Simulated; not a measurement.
H on the unreconstructed (101) (indexed on the two-atom tetragonal cell) surface of TiAl (top plane Al + Ti), one in a 2x1 cell, started at the site 'top Al'

These are PBE (plane waves to 420 eV, PAW) values and carry that method's errors.

Slab: 17 atoms, 7.1 Å thick at the start under the adsorbate (thin: gaps and levels are the slab's own); k 5x6x1, smearing 0.1 eV, dipole-corrected; 8 atoms held, the rest relaxed; start symmetry kept, larger cells not searched; no spin, no spin-orbit, no U, no dispersion correction.

```json
{
  "adsorption energy against ½ H2(g)": "-0.91 eV",
  "work_function_of_the_top_face": "4.32 eV",
  "change_of_the_work_function": "0.018 eV",
  "shift_of_the_top_vacuum_level_against_the_same_slab_when_clean": "0.020 eV",
  "energy_released_by_relaxation": "1.58 eV",
  "height_of_the_binding_atom_over_the_top_host_atoms": "1.025 Å",
  "nearest_host_atoms_of_the_binding_atom": "Ti at 1.92 Å, Ti at 1.92 Å, Al at 1.97 Å",
  "host_atoms_bonded_to_the_adsorbate_at_the_end": "Al + 2 Ti",
  "largest_move_of_a_host_atom": "0.04 Å",
  "note": "the adsorbate left its starting site by 1.7 Å",
  "cost": "roughly 8 core-minutes"
}
```

Negative values mean binding.
